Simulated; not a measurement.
The reference is ZnO in the wurtzite structure (space group P6_3mc, No. 186; a = 3.279 Å, c = 5.294 Å). Axes: x lies along a and z along c of the hexagonal cell.

All numbers come from PBE/PAW, no spin-orbit coupling.

Strains are applied to the cell and any free atomic positions relax.

One change was made to it. Results:

The electron mass is still 0.14 mₑ (at Γ); the band gap decreases by 0.01 eV (0.74 eV → 0.73 eV); the valence-band top at Γ (three highest levels, from the VBM) goes from 0.00, 0.00, -0.08 eV to 0.00, -0.01, -0.08 eV; the shortest interatomic distance rises by 0.004 Å, from 1.999 Å to 2.003 Å.

### Question
Which of these changes matches the shifts?
A. uniaxial strain ε_xx = +0.60 %
B. uniaxial strain ε_xx = +3.00 %
C. uniaxial strain ε_xx = +2.40 %

### Answer
A, uniaxial strain ε_xx = +0.60 %. For comparison, the electron mass in the other runs: uniaxial strain ε_xx = +2.40 % gives 0.13 mₑ (at Γ); uniaxial strain ε_xx = +3.00 % gives 0.13 mₑ (at Γ).

Masses are band curvatures over ±0.01 Å⁻¹ around the edge. Stability against distortions was not tested.
